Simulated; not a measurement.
Start of a relaxation of Zn(O,S) alloy cell Zn4O3S (wurtzite start), prepared with a machine-learned potential:

```yaml
crystal:
  lattice:
    - [6.86372, 0.00366, 0.00100]
    - [-3.42869, 5.94513, 0.00050]
    - [0.00162, 0.00188, 11.11037]
  atoms:
    - { symbol: Zn, position: [0.20096, 0.35173, 0.00404] }
    - { symbol: Zn, position: [0.16686, 0.33039, 0.50564] }
    - { symbol: Zn, position: [0.19956, 0.84916, 0.97715] }
    - { symbol: Zn, position: [0.17213, 0.83886, 0.50215] }
    - { symbol: Zn, position: [0.63303, 0.31744, 0.01914] }
    - { symbol: Zn, position: [0.66228, 0.32669, 0.49827] }
    - { symbol: Zn, position: [0.63109, 0.81382, 0.99258] }
    - { symbol: Zn, position: [0.66599, 0.83709, 0.49303] }
    - { symbol: Zn, position: [0.34368, 0.19657, 0.26695] }
    - { symbol: Zn, position: [0.33649, 0.17038, 0.74442] }
    - { symbol: Zn, position: [0.30997, 0.62985, 0.27659] }
    - { symbol: Zn, position: [0.33457, 0.66561, 0.73713] }
    - { symbol: Zn, position: [0.85568, 0.20360, 0.26231] }
    - { symbol: Zn, position: [0.83056, 0.16534, 0.72134] }
    - { symbol: Zn, position: [0.82172, 0.63284, 0.27600] }
    - { symbol: Zn, position: [0.83107, 0.66535, 0.71275] }
    - { symbol: O, position: [0.17081, 0.33380, 0.19488] }
    - { symbol: O, position: [0.17135, 0.33339, 0.68474] }
    - { symbol: S, position: [0.17146, 0.83906, 0.19017] }
    - { symbol: O, position: [0.17572, 0.84056, 0.68265] }
    - { symbol: O, position: [0.66074, 0.32869, 0.20536] }
    - { symbol: O, position: [0.65783, 0.32655, 0.67653] }
    - { symbol: S, position: [0.66690, 0.83568, 0.20275] }
    - { symbol: O, position: [0.66107, 0.83296, 0.67311] }
    - { symbol: O, position: [0.33258, 0.16991, 0.44711] }
    - { symbol: O, position: [0.33563, 0.17380, 0.93070] }
    - { symbol: O, position: [0.32814, 0.66130, 0.45503] }
    - { symbol: O, position: [0.32683, 0.65737, 0.92130] }
    - { symbol: O, position: [0.83999, 0.17438, 0.44515] }
    - { symbol: S, position: [0.84036, 0.17660, 0.93135] }
    - { symbol: O, position: [0.83493, 0.66427, 0.45638] }
    - { symbol: S, position: [0.82998, 0.65695, 0.92131] }
```

The numbers are results of PBE (plane waves to 420 eV, PAW), not measurements. Scalar-relativistic, without spin–orbit coupling. Its k-point mesh 4×4×2, Fermi–Dirac width 0.01 eV.

Held fixed: nothing of the cell; free forces relaxed under 0.03 eV/Å.

### Question
What does it relax into, and how much energy is released?

### Answer
The energy falls by 0.106 eV, and the end has space group P1.

```yaml
crystal:
  lattice:
    - [6.85391, -0.01150, 0.00208]
    - [-3.43691, 5.93143, -0.00075]
    - [0.00338, 0.00055, 11.06198]
  atoms:
    - { symbol: Zn, position: [0.19448, 0.34758, 0.00655] }
    - { symbol: Zn, position: [0.16849, 0.33164, 0.50628] }
    - { symbol: Zn, position: [0.19222, 0.84609, 0.97707] }
    - { symbol: Zn, position: [0.17476, 0.84102, 0.50223] }
    - { symbol: Zn, position: [0.63646, 0.31955, 0.02271] }
    - { symbol: Zn, position: [0.66236, 0.32633, 0.49747] }
    - { symbol: Zn, position: [0.63261, 0.81329, 0.99141] }
    - { symbol: Zn, position: [0.66672, 0.83807, 0.49246] }
    - { symbol: Zn, position: [0.33983, 0.18971, 0.26507] }
    - { symbol: Zn, position: [0.33927, 0.17346, 0.74765] }
    - { symbol: Zn, position: [0.31350, 0.63598, 0.27489] }
    - { symbol: Zn, position: [0.33449, 0.66590, 0.73880] }
    - { symbol: Zn, position: [0.85316, 0.19629, 0.25949] }
    - { symbol: Zn, position: [0.83104, 0.16714, 0.72446] }
    - { symbol: Zn, position: [0.82618, 0.63897, 0.27321] }
    - { symbol: Zn, position: [0.83037, 0.66573, 0.71322] }
    - { symbol: O, position: [0.17276, 0.33591, 0.19530] }
    - { symbol: O, position: [0.17135, 0.33320, 0.68617] }
    - { symbol: S, position: [0.17167, 0.83553, 0.18705] }
    - { symbol: O, position: [0.17587, 0.84159, 0.68427] }
    - { symbol: O, position: [0.66213, 0.32974, 0.20466] }
    - { symbol: O, position: [0.65938, 0.32645, 0.67601] }
    - { symbol: S, position: [0.66508, 0.82984, 0.19870] }
    - { symbol: O, position: [0.66302, 0.83549, 0.67340] }
    - { symbol: O, position: [0.33312, 0.17168, 0.44558] }
    - { symbol: O, position: [0.33746, 0.17453, 0.93569] }
    - { symbol: O, position: [0.32782, 0.66157, 0.45334] }
    - { symbol: O, position: [0.32682, 0.65871, 0.92436] }
    - { symbol: O, position: [0.84128, 0.17570, 0.44365] }
    - { symbol: S, position: [0.83515, 0.17433, 0.93300] }
    - { symbol: O, position: [0.83624, 0.66497, 0.45392] }
    - { symbol: S, position: [0.82492, 0.65401, 0.91994] }
```
